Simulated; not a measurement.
Consider a (001) superlattice of 6 double layers of GaN and 6 of InN (both in the zinc blende type), in-plane lattice that of GaN strained by +2 %; the cell holds Ga6N12In6 (GaN and InN held in this type, which need not be the stable form).

Level of theory: PBE (plane waves to 420 eV, PAW). No spin–orbit coupling; PBE gaps are too small against experiment. Its k-point mesh 9×9×1, Fermi–Dirac width 0.01 eV.

**Question.** Predict its period and gap.

**Answer.** 
```
Item                                                                                                                      Result
----------------------------------------------------------------------  --------------------------------------------------------
period                                                                                                                   29.92 Å
in-plane lattice vector                                                                                                  3.281 Å
strain of bulk GaN held on this lattice, in plane and along the normal                                     +2.00 %, then -2.13 %
strain of bulk InN held on this lattice, in plane and along the normal                                     -8.11 %, then +9.29 %
PBE gap of the superlattice over the mesh and listed points off it      under 0.05 eV, a closing that PBE's small gaps can cause
```
